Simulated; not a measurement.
Surface energy of the (0001) surface of graphite in its 1x1 cell, outermost plane spacing 3.37 Å in the ideal cut, worked from total energies, which count from the potentials' own zero.

Calculation: PBE with D3(BJ) dispersion (plane waves to 420 eV, PAW).

Model: 8-atom slab, 10.1 Å thick at the start (thin: gaps and levels are the slab's own), 17x17x1 mesh, Fermi-Dirac 0.1 eV, dipole correction, all atoms relaxed; held to the start's symmetry, so lower structures may exist; no spin, no spin-orbit, no U.

| quantity | value |
|---|---|
| slab, C8 | -2008.5614 eV |
| bulk cell, C4, on the slab's in-plane mesh | -1004.3413 eV |
| area of one face | 5.262 Å² |

Task: What surface energy follows, as the mean over the slab's two faces?

Result: the slab holds N = 2 bulk cells, so E(slab) − N·E(bulk) = 0.121 eV. Divided by 2A = 10.52 Å² this is 11.5 meV/Å², and with 1 eV/Å² = 16.02 J/m², γ = 0.18 J/m².
